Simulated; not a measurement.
Take CdS in the zinc blende structure (space group F-43m, No. 216; a = 5.927 Å) as the base. Axes: x, y, z lie along the cube axes.

All numbers come from PBE, without spin-orbit coupling.

Before the change:

The shortest interatomic distance comes out as 2.566 Å and the band gap is 1.04 eV. The gap character is direct at Γ.

It is then changed as follows: a pure shear with ε_xy = ε_yx = 0.0086, atoms relaxed at fixed cell.

**Question.** Predict the new shortest interatomic distance.

**Answer.** The shortest interatomic distance drops by 0.002 Å (2.566 Å → 2.564 Å).

**Question.** What does the calculation give for the band gap after the change?

**Answer.** The band gap falls by 0.03 eV to 1.01 eV.

**Question.** Estimate the effect on the gap character.

**Answer.** The gap character stays direct at Γ.

The cells carry an imposed strain or load. Stability against distortions was not tested. Labels are those of the standard path for the cell's own space group.
